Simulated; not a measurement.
The reference is PbTiO3 (space group P4mm, No. 99; a = 3.8604 Å, c = 4.2601 Å).

Computed with PBEsol (PAW; 420 eV plane waves; no spin-orbit coupling).

For the base:

| Quantity | Value |
|---|---|
| Pressure | 0.00 GPa |

It is then changed as follows: the cell is scaled by 1.0193 in all directions, atoms relaxed at fixed cell.

Task: What does the calculation give for the largest internal atomic displacement after the change?

Result: The largest internal atomic displacement comes out as 0.077 Å.

Task: Estimate the effect on the pressure.

Result: The pressure (mean of the normal stresses, compression positive) goes from zero to -5.43 GPa.

Task: What happens to the mean gap deformation potential ΔEg/Δln V?

Result: The mean gap deformation potential ΔEg/Δln V comes out as +1.7 eV.

Spin-orbit coupling, missing from the scalar runs, can matter with Pb. The cells carry an imposed strain or load. No phonon test of stability was made. The final runs are not spin-polarised.
